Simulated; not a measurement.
The parent structure is PbTe in the rock salt structure (space group Fm-3m, No. 225; a = 6.4420 Å). Axes: x, y, z lie along the cube axes.

Perturbation: tensile biaxial strain of 3.47 % in the plane normal to [111], as in epitaxy on a mismatched substrate; the out-of-plane cell vector and the atoms relax.

Levels (PAW): PBEsol (420 eV, scalar-relativistic without spin-orbit coupling); r2SCAN (500 eV, scalar-relativistic without spin-orbit coupling); HSE06 (420 eV, spin-orbit coupling left out).

At the geometry relaxed with PBEsol, these levels gave the following band gaps, in shuffled order: (a) 0.25 eV, (b) 0.56 eV, (c) 0.67 eV.

Q: Match each gap to its level.

A: (a) PBEsol; (b) r2SCAN; (c) HSE06.

Single points use the geometry relaxed with PBEsol. HSE06 was sampled on its mesh, a few special points and the semilocal edge points, so its gap is an upper bound. With Pb and Te present, leaving out spin-orbit coupling can change the band edges. Stability against distortions was not tested. A zero or small gap of PbTe under biaxial strain +3.47 %, plane normal [111], relaxed out of plane can be the functional's error rather than a property of the material.
